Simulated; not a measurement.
**InP: pressure series**

Consider InP in the wurtzite structure (space group P6_3mc, No. 186; a model cell, its experimental status unchecked).

```cif
data_In2P2
_chemical_formula_sum 'In2 P2'
_space_group_name_H-M_alt 'P63mc'
_space_group_IT_number 186
_space_group_name_Hall 'P 6c -2c'
_cell_length_a 4.14866
_cell_length_b 4.14866
_cell_length_c 6.81004
_cell_angle_alpha 90.000
_cell_angle_beta 90.000
_cell_angle_gamma 120.000
loop_
_atom_site_label
_atom_site_type_symbol
_atom_site_symmetry_multiplicity
_atom_site_Wyckoff_symbol
_atom_site_fract_x
_atom_site_fract_y
_atom_site_fract_z
_atom_site_occupancy
In1 In 2 b 0.33333 0.66667 0.49989 1
P1 P 2 b 0.33333 0.66667 0.12531 1
```

Cell and atoms are relaxed at each pressure.

The values are results of PBEsol (PAW, no spin-orbit coupling), not measurements. Gaps and band edges are read on a Γ-centred 9×9×5 k-mesh, which has no points on the zone faces. A conduction-band minimum there is missed, so the true turn to an indirect gap may come at a lower pressure than on the mesh.

Computed cases, in order: pressure −2 GPa; pressure −1 GPa; 0 GPa (base); pressure 0.9 GPa; pressure 2.1 GPa; pressure 4.5 GPa; pressure 9 GPa; pressure 15 GPa; pressure 22.5 GPa; pressure 30 GPa.

Problem. Between which two neighbouring cases does the gap, as read on this mesh, turn between direct and indirect?

Solution. Between pressure 15 GPa (1.45 eV, direct at Γ) and pressure 22.5 GPa (1.42 eV, indirect, Γ → k = (0, 0.444, 0.400) in the run's primitive reciprocal basis). The whole series: pressure −2 GPa: 0.46 eV, direct at Γ; pressure −1 GPa: 0.55 eV, direct at Γ; 0 GPa (base): 0.64 eV, direct at Γ; pressure 0.9 GPa: 0.71 eV, direct at Γ; pressure 2.1 GPa: 0.79 eV, direct at Γ; pressure 4.5 GPa: 0.95 eV, direct at Γ; pressure 9 GPa: 1.20 eV, direct at Γ; pressure 15 GPa: 1.45 eV, direct at Γ; pressure 22.5 GPa: 1.42 eV, indirect, Γ → k = (0, 0.444, 0.400) in the run's primitive reciprocal basis; pressure 30 GPa: 1.35 eV, indirect, Γ → k = (0, 0.444, 0.400) in the run's primitive reciprocal basis.

Load acts through the strain it causes; cell and atoms are relaxed under it. Stability against distortions was not tested. No other phases were tried under pressure. This is not the structure that InP has at room temperature and ambient pressure.
